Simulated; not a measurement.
A structure of Al-slab on CaF2(111)-slab (a run towards one local minimum of the spacing) (the planes next to the gap being F below and Al above; layers strained to one cell) off equilibrium:

```xyz
64
Lattice="7.5267 0.0000 0.0000 -3.7634 6.5183 0.0000 0.0000 0.0000 35.0440" Properties=species:S:1:pos:R:3 pbc="T T T"
F      0.0000     0.0000     9.0000
F     -1.8817     3.2592     9.0000
F      3.7634     0.0000     9.0000
F      1.8817     3.2592     9.0000
Ca     0.0000     2.1728     9.7881
Ca    -1.8817     5.4319     9.7881
Ca     3.7633     2.1728     9.7881
Ca     1.8817     5.4319     9.7881
F      1.8817     1.0864    10.5762
F      0.0000     4.3455    10.5762
F      5.6450     1.0864    10.5762
F      3.7633     4.3455    10.5762
F      0.0000     2.1728    12.1523
F     -1.8817     5.4319    12.1523
F      3.7633     2.1728    12.1523
F      1.8817     5.4319    12.1523
Ca     1.8817     1.0864    12.9404
Ca     0.0000     4.3455    12.9404
Ca     5.6450     1.0864    12.9404
Ca     3.7633     4.3455    12.9404
F      0.0000     0.0000    13.7285
F     -1.8817     3.2592    13.7285
F      3.7634     0.0000    13.7285
F      1.8817     3.2592    13.7285
F      1.8817     1.0864    15.3046
F      0.0000     4.3455    15.3046
F      5.6450     1.0864    15.3046
F      3.7633     4.3455    15.3046
Ca     0.0000     0.0000    16.0927
Ca    -1.8817     3.2592    16.0927
Ca     3.7634     0.0000    16.0927
Ca     1.8817     3.2592    16.0927
F      0.0000     2.1728    16.8808
F     -1.8817     5.4319    16.8808
F      3.7633     2.1728    16.8808
F      1.8817     5.4319    16.8808
Al     0.5376     1.5520    19.0808
Al     0.0000     4.3455    19.0808
Al     3.2257     0.6208    19.0808
Al     2.6881     3.4144    19.0808
Al     2.1505     6.2079    19.0808
Al     5.3762     2.4832    19.0808
Al    -2.6881     5.2767    19.0808
Al     1.0752     3.1040    21.4017
Al     0.5376     5.8975    21.4017
Al     3.7633     2.1728    21.4017
Al     3.2257     4.9663    21.4017
Al     6.4515     1.2416    21.4017
Al    -1.6129     4.0351    21.4017
Al     1.6129     0.3104    21.4017
Al     2.1505     1.8624    23.7227
Al     1.6129     4.6559    23.7227
Al     4.8386     0.9312    23.7227
Al     4.3010     3.7247    23.7227
Al     7.5267     0.0000    23.7227
Al    -0.5376     2.7936    23.7227
Al    -1.0752     5.5871    23.7227
Al     0.5376     1.5520    26.0436
Al     0.0000     4.3455    26.0436
Al     3.2257     0.6208    26.0436
Al     2.6881     3.4144    26.0436
Al     2.1505     6.2079    26.0436
Al     5.3762     2.4832    26.0436
Al    -2.6881     5.2767    26.0436
```

These are PBE+D3(BJ) (plane waves to 420 eV, PAW) values and carry that method's errors. No spin–orbit coupling. Its k-point mesh 5×5×1, Fermi–Dirac width 0.05 eV. A dipole correction is on.

Q: What forces act on the atoms (eV/Å, in the order given)?

A: 
| atom | Fx | Fy | Fz |
|---|---|---|---|
| F1 | 0.000 | 0.000 | -0.389 |
| F2 | 0.000 | 0.000 | -0.389 |
| F3 | 0.000 | 0.000 | -0.389 |
| F4 | 0.000 | 0.000 | -0.389 |
| Ca5 | 0.000 | 0.000 | 0.027 |
| Ca6 | 0.000 | 0.000 | 0.027 |
| Ca7 | 0.000 | 0.000 | 0.028 |
| Ca8 | 0.000 | 0.000 | 0.027 |
| F9 | 0.000 | 0.000 | 0.172 |
| F10 | 0.000 | 0.000 | 0.173 |
| F11 | 0.000 | 0.000 | 0.172 |
| F12 | 0.000 | 0.000 | 0.172 |
| F13 | 0.000 | 0.000 | -0.157 |
| F14 | 0.000 | 0.000 | -0.157 |
| F15 | 0.000 | 0.000 | -0.158 |
| F16 | 0.000 | 0.000 | -0.157 |
| Ca17 | 0.004 | 0.003 | 0.010 |
| Ca18 | 0.000 | 0.000 | 0.001 |
| Ca19 | -0.005 | 0.002 | 0.010 |
| Ca20 | 0.000 | -0.005 | 0.010 |
| F21 | 0.000 | 0.000 | 0.128 |
| F22 | 0.004 | 0.001 | 0.114 |
| F23 | -0.001 | -0.005 | 0.114 |
| F24 | -0.003 | 0.003 | 0.114 |
| F25 | -0.024 | -0.023 | -0.147 |
| F26 | 0.000 | 0.000 | -0.131 |
| F27 | 0.031 | -0.009 | -0.147 |
| F28 | -0.008 | 0.032 | -0.147 |
| Ca29 | 0.000 | 0.000 | -0.223 |
| Ca30 | -0.055 | 0.049 | -0.245 |
| Ca31 | 0.070 | 0.023 | -0.245 |
| Ca32 | -0.015 | -0.072 | -0.245 |
| F33 | 0.261 | -0.301 | -0.155 |
| F34 | -0.391 | -0.075 | -0.155 |
| F35 | 0.000 | 0.000 | -0.599 |
| F36 | 0.130 | 0.376 | -0.155 |
| Al37 | -0.035 | 0.058 | 0.039 |
| Al38 | 0.000 | 0.000 | 0.664 |
| Al39 | -0.056 | 0.086 | 0.934 |
| Al40 | 0.102 | 0.006 | 0.934 |
| Al41 | -0.032 | -0.059 | 0.039 |
| Al42 | -0.046 | -0.092 | 0.934 |
| Al43 | 0.067 | 0.001 | 0.039 |
| Al44 | -0.016 | -0.008 | 0.234 |
| Al45 | 0.015 | -0.010 | 0.234 |
| Al46 | 0.000 | 0.000 | 0.025 |
| Al47 | -0.013 | 0.004 | 0.214 |
| Al48 | 0.010 | 0.009 | 0.214 |
| Al49 | 0.001 | 0.018 | 0.234 |
| Al50 | 0.003 | -0.013 | 0.214 |
| Al51 | 0.013 | 0.006 | -0.210 |
| Al52 | -0.010 | -0.024 | -0.247 |
| Al53 | -0.012 | 0.008 | -0.210 |
| Al54 | -0.001 | -0.014 | -0.210 |
| Al55 | 0.000 | 0.000 | -0.177 |
| Al56 | -0.016 | 0.020 | -0.247 |
| Al57 | 0.026 | 0.004 | -0.247 |
| Al58 | 0.006 | -0.017 | 0.011 |
| Al59 | 0.000 | 0.000 | 0.018 |
| Al60 | 0.014 | 0.007 | 0.006 |
| Al61 | -0.001 | -0.016 | 0.006 |
| Al62 | 0.012 | 0.014 | 0.011 |
| Al63 | -0.014 | 0.009 | 0.006 |
| Al64 | -0.018 | 0.003 | 0.011 |
